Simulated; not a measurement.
Where the default PAW files enter, the runs use the earlier of the program's two default sets.

By LDA and PBEsol, the system below comes out a metal.

Here is the system:

```
CELL_PARAMETERS angstrom
      2.81075     0.00000     0.00000
      0.00000     2.81075     0.00000
      0.00000     0.00000     4.06642
ATOMIC_POSITIONS crystal
  Ti 0.50000 0.50000 0.50000
  Al 0.00000 0.00000 0.00000
```

Space group of this cell: P4/mmm. The cell is taken as given; by PBEsol its mean pressure is -2.1 GPa.

The current runs along the normal of the first two printed vectors, the (001) plane. All runs by the program, plane waves and PAW, without spin-orbit coupling; the base is PBEsol.

| run | mean pressure (GPa) | G/A, both spins (10¹⁵ S/m²) |
|---|---|---|
| base | -2.1 | 0.73 |
| all lengths scaled by 0.98 | 5.5 | 0.76 |
| all lengths scaled by 1.02 | -8.0 | ___ |
| lda in place of pbesol | -5.7 | ___ |
| lengths across the current scaled by 0.98, ions clamped | 2.8 | 0.76 |
| lengths across the current scaled by 1.02, ions clamped | -6.2 | 0.71 |
| lengths along the current scaled by 0.97, ions clamped | 1.5 | 0.76 |
| lengths along the current scaled by 1.03, ions clamped | -5.2 | 0.73 |

Q: What belongs in the gaps?

A: 
- all lengths scaled by 1.02, G/A, both spins (10¹⁵ S/m²): 0.67
- lda in place of pbesol, G/A, both spins (10¹⁵ S/m²): 0.74
